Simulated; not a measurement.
Start from GaN in the wurtzite structure (space group P6_3mc, No. 186; a = 3.1831 Å, c = 5.1836 Å).

The other end (x = 1) is InN in the wurtzite structure (space group P6_3mc, No. 186): 15.59 Å³/atom, gap 0.07 eV.

Method: Kohn–Sham DFT with the r2SCAN functional, run with PAW and 500 eV plane waves, spin-orbit coupling left out.

Base values:

| Property | Value |
|---|---|
| Band gap | 2.35 eV |

Perturbation: a fraction x = 0.667 of the Ga sites is given to In, ordered in a cell of 12 atoms (starting symmetry Cmc2_1) and fully relaxed.

Starting cell:

```
CELL_PARAMETERS angstrom
      0.00000     0.00000    -5.58013
     -5.13990    -2.96752     0.00000
      0.00000     5.93505     0.00000
ATOMIC_POSITIONS crystal
  In 0.99901 0.66667 0.00000
  Ga 0.99901 0.00000 0.66667
  In 0.99901 0.33333 0.33333
  In 0.49901 0.00000 0.33333
  Ga 0.49901 0.33333 0.00000
  In 0.49901 0.66667 0.66667
  N  0.37579 0.66667 0.00000
  N  0.37579 0.00000 0.66667
  N  0.37579 0.33333 0.33333
  N  0.87579 0.00000 0.33333
  N  0.87579 0.33333 0.00000
  N  0.87579 0.66667 0.66667
```

### Question
How does this affect the band gap?

### Answer
The band gap falls by 1.706 eV (2.35 eV → 0.65 eV).

### Question
Estimate the effect on the mean first-shell distances.

### Answer
The mean first-shell distances is Ga–N 1.955 Å (end compound: three bonds of 1.946 Å and one of 1.953 Å), In–N 2.163 Å (end compound: three bonds of 2.161 Å and one of 2.171 Å).

Each cell is one ordered arrangement of few atoms, which overstates ordering effects compared with a random alloy. Stability against distortions was not tested. The zero or small gap of InN can change with the level of theory.
